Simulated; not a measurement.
A geometry from early in the relaxation of the (10-10) surface of WC-type MoN in its 1x1 cell (cut with top plane Mo, bottom plane N), outermost plane spacing 0.83 Å in the ideal cut.

```yaml
crystal:
  lattice:
    - [2.85058, 0.00000, 0.00000]
    - [0.00000, 2.87158, 0.00000]
    - [0.00000, 0.00000, 27.00000]
  atoms:
    - { symbol: N, position: [0.50000, 0.00000, 0.30044] }
    - { symbol: Mo, position: [0.00000, 0.50000, 0.33114] }
    - { symbol: N, position: [0.50000, 0.50000, 0.39254] }
    - { symbol: Mo, position: [0.00000, 0.00000, 0.42324] }
    - { symbol: N, position: [0.50000, 0.00000, 0.48465] }
    - { symbol: Mo, position: [0.00000, 0.50000, 0.51535] }
    - { symbol: N, position: [0.50000, 0.50000, 0.57676] }
    - { symbol: Mo, position: [0.00000, 0.00000, 0.60746] }
    - { symbol: N, position: [0.50000, 0.00000, 0.66886] }
    - { symbol: Mo, position: [0.00000, 0.50000, 0.69956] }
```

Model: 10-atom slab, Mo5N5, 10.8 Å thick at the start, 13x13x1 mesh, Fermi-Dirac 0.1 eV, dipole correction, one frame; symmetry of the start imposed; no spin, no spin-orbit, no U.

Question: Which of the free atoms feel forces over three tenths of the largest in PBE run with an electronic-structure code, and what are they?

Answer: 

```
atom  Fx (eV/Å)    Fy     Fz
----  ---------  ----  -----
Mo10       0.00  0.00  -1.95
N1         0.00  0.00   1.40
N9         0.00  0.00   1.37
Mo2        0.00  0.00  -1.09
Mo8        0.00  0.00   0.77
```
